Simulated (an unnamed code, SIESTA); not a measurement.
Code comparison for Tc (P-1, 2 atoms in the cell)

Self-consistent single point.

```xyz
2
Lattice="2.7366 0.0000 0.0000 -1.3683 2.3699 0.0000 0.0000 0.0000 4.3949" Properties=species:S:1:pos:R:3 pbc="T T T"
Tc    -0.0029     1.5772     1.1097
Tc     1.3712     0.7928     3.2852
```

Shared settings, as the unnamed code writes them: kpoints.mp_grid.grid = 10 10 6; magnetization.spin_orbit = true; scf.occupations.method = fermi_dirac; scf.occupations.width = 0.1 eV. Potentials and cutoffs stand in the table.

| code | model | pressure (GPa) | largest force (eV/Å) | cutoff |
|---|---|---|---|---|
| unnamed code | PBE with spin-orbit coupling, default PAW files | 4.38 | 0.037 | 500 eV |
| SIESTA | GGA PBE with spin-orbit coupling, numerical atomic orbitals DZP, PseudoDojo PBE fully relativistic norm-conserving potentials (rewritten from UPF to PSML) | – | 0.109 | grid 300 Ry |

A dash marks a value that a program does not give, or that is left out as unsure.

The spread over the programs that give each value: largest force within 0.072 eV/Å.

SIESTA uses small atom-centred bases, whose incompleteness enters pressures, forces and empty levels differently from a plane-wave cutoff.

The starting cell comes from a database of computed structures (which also holds hypothetical and non-ambient phases and stackings), without a prior relaxation at this level. Its atoms were displaced at random from the sites of space group no. 194.

Left out of this page: Elk (not drawn, or without a comparable value).

Keys are those of the unnamed code.
